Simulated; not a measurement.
InP (model structure, started from the CdTe type, P6₄22, No. 181, 6 atoms in the cell), treated with PBE (plane waves, PAW).

Settings: plane-wave cutoff 520 eV, 18×18×6 k mesh (along the axes of the cell as run), Fermi–Dirac smearing 0.05 eV, scalar-relativistic PAW data made under PBE.

Cell (relaxed at this level):

Space group P6₄22 (No. 181); a = b = 4.179 Å, c = 9.398 Å, α = β = 90.00°, γ = 120.00°

| atom | site | symmetry | x | y | z |
|---|---|---|---|---|---|
| In | 3c | 222 | 0.5000 | 0.0000 | 0.0000 |
| P | 3d | 222 | 0.5000 | 0.0000 | 0.5000 |

Problem. Predict the bulk modulus.

Solution. 
* **bulk modulus**: 64.3 GPa

Note: the bulk modulus is −V dP/dV from two relaxed cells at ±2 % in volume; the relaxation could raise the start's symmetry but not lower it, so the cell can be a saddle point.

Spin–orbit coupling is not included.

Cost on a shared machine: very roughly 3 core-minutes.

A model structure was made by putting elements into a prototype or built by hand; it is no filed structure, need not be a known phase, and can be a saddle point held by its symmetry.
